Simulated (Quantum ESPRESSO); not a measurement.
# Several settings converged on InAs (F-43m, 2 atoms in the cell)

```
InAs
1.0
   -3.02091     0.00000     3.02091
    0.00000     3.02091     3.02091
   -3.02091     3.02091     0.00000
In As
1 1
Direct
  0.00000   0.00000   0.00000
  0.25000   0.25000   0.25000
```

Base method: LDA (PZ), GBRV 1.5 ultrasoft (LDA) pseudopotentials (plane waves; Quantum ESPRESSO).

Base settings: ecutwfc = 40 Ry; ecutrho = 200 Ry; occupations = smearing; smearing = fermi-dirac; degauss = 0.0036749 Ry; potentials = {In: in_lda_v1.4.uspp.F.UPF, As: as_lda_v1.uspp.F.UPF}; K_POINTS = automatic 7 7 7 0 0 0; conv_thr = 1e-10 Ry; mixing_beta = 0.3.

The count of work is k-points × plane waves × bands × iterations; it is no time. Core times come from one kind of shared machine, to one figure; runs under 30 s give none.

**Zone-centre phonons against the cutoff**

In this ladder: ph.x.tr2_ph = 1e-14; ph.x.fildyn = dyn.G; dynmat.x.fildyn = dyn.G; dynmat.x.asr = simple. Moved along: ecutrho.

The mesh stays at the base's, so the ladder's end is converged at best in this setting alone.

Frequencies are those of the unrelaxed cell, without the LO-TO term of polar crystals.

Only quantities that move along the ladder and can be compared are tabulated.

```csv
ecutwfc,highest zone-centre frequency (cm⁻¹)
20 Ry,210.9
24 Ry,209.4
28 Ry,211.2
34 Ry,211.4
40 Ry,211.3
48 Ry,211.7
60 Ry,211.4
```

Coarsest ecutwfc that holds the highest zone-centre frequency within 1 cm⁻¹ of the last step, with all finer ones: 28 Ry; the step before is off by 2.1 cm⁻¹.

**Zone-centre phonons against the mesh**

In this ladder: ph.x.tr2_ph = 1e-14; ph.x.fildyn = dyn.G; dynmat.x.fildyn = dyn.G; dynmat.x.asr = simple.

Frequencies are those of the unrelaxed cell, without the LO-TO term of polar crystals.

Only quantities that move along the ladder and can be compared are tabulated.

| K_POINTS | highest zone-centre frequency (cm⁻¹) | core time / last (rough) |
|---|---|---|
| automatic 3 3 3 0 0 0 | 186.1 | 0.03 |
| automatic 5 5 5 0 0 0 | 207.3 | 0.04 |
| automatic 11 11 11 0 0 0 | 213.1 | 0.1 |
| automatic 14 14 14 0 0 0 | 213.4 | 0.3 |
| automatic 21 21 21 0 0 0 | 213.6 | 1 |

Coarsest K_POINTS that holds the highest zone-centre frequency within 1 cm⁻¹ of the last step, with all finer ones: automatic 11 11 11 0 0 0, at about 0.1 of the last step's time; the step before is off by 6.3 cm⁻¹.

**The size of a vacancy's supercell**

On InAs (F-43m, 4 atoms in the cell), and larger cells.

Steps: 2 x 1 x 1 supercell, one In atom taken out, nothing relaxed; 2 x 2 x 1 supercell, one In atom taken out, nothing relaxed; and so on, with the mesh thinned in proportion.

Only quantities that move along the ladder and can be compared are tabulated.

```tsv
atoms	energy of the cell with the vacancy less the whole one (holds the removed atom on the program's zero: only its change counts) (eV)	count of work / last	core time / last (rough)
4	1814.695	0.39	0.4
8	1814.688	1.2	1
16	1814.654	1.0	1
```

Smallest size that holds the energy of the cell with the vacancy less the whole one (holds the removed atom on the program's zero: only its change counts) within 0.02 eV: not settled: the last two steps still differ by 0.035 eV, over half the tolerance, so the ladder does not show it.

On the base run: the starting cell has typed, rounded lattice constants, without a prior relaxation at this level. Its lattice was rescaled by up to half a per cent. The run gives no clean gap (levels at the Fermi energy touch, overlap or are partly filled at this smearing), which alone does not show that the compound is a metal.
